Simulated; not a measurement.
The reference is SiO2 (space group C222_1, No. 20).

```cif
data_O16Si8
_chemical_formula_sum 'Si8 O16'
_space_group_name_H-M_alt 'C2221'
_space_group_IT_number 20
_space_group_name_Hall 'C 2c 2'
_cell_length_a 4.99399
_cell_length_b 8.83821
_cell_length_c 8.32954
_cell_angle_alpha 90.000
_cell_angle_beta 90.000
_cell_angle_gamma 90.000
loop_
_atom_site_label
_atom_site_type_symbol
_atom_site_symmetry_multiplicity
_atom_site_Wyckoff_symbol
_atom_site_fract_x
_atom_site_fract_y
_atom_site_fract_z
_atom_site_occupancy
Si1 Si 8 c 0.42266 0.16426 0.06273 1
O1 O 8 c 0.17916 0.28360 0.04262 1
O2 O 4 a 0.32409 0.00000 0.00000 1
O3 O 4 b 0.00000 0.65559 0.25000 1
```
(The calculation used a cell of 12 atoms; values per cell refer to that cell.)

The values are results of PBEsol (PAW, no SOC), not measurements.

For the base:

The band gap is 5.59 eV and the width of the top valence band is 0.52 eV. The shortest interatomic distance comes out as 1.609 Å.

One thing is altered: cell and atoms relaxed at a pressure of 1.5 GPa.

Q: Predict the new band gap.

A: The band gap rises by 0.11 eV (5.59 eV → 5.70 eV).

Q: Estimate the effect on the width of the top valence band.

A: The width of the top valence band falls by 0.03 eV, from 0.52 eV to 0.49 eV.

Q: How does this affect the shortest interatomic distance?

A: The shortest interatomic distance shrinks by 0.004 Å to 1.605 Å.

Load acts through the strain it causes; cell and atoms are relaxed under it. Whether these cells are dynamically stable was not tested. The base started in P2_1 and relaxed to C222_1 at this level.
